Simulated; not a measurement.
Results of PBE-D4 (plane waves, PAW) for CrF₂ (P2₁/c, No. 14).

Run with plane-wave cutoff 500 eV, 14×8×8 k mesh (along the axes of the cell as run), gaussian smearing 0.02 eV, spin-polarised start, scalar-relativistic PAW data made under PBE.

Cell (relaxed at this level):

```
CELL_PARAMETERS angstrom
      3.60583     0.00000     0.04919
      0.00000     4.67116     0.00000
     -2.91725     0.00000     4.67782
ATOMIC_POSITIONS crystal
  Cr 0.00000 0.50000 0.50000
  Cr 0.00000 0.00000 0.00000
  F  0.24327 0.19767 0.79318
  F  0.75673 0.80233 0.20682
  F  0.75673 0.69767 0.70682
  F  0.24327 0.30233 0.29318
```

Task: Estimate the band gap that the calculation returns.

Result: 
* **band gap**: 0.82 eV (on the SCF k mesh)

Note: the magnetic order was assumed, not searched for or taken from measurement.

Static lattice: no zero-point or thermal effects.

The program is a quantum-chemistry and plane-wave code.
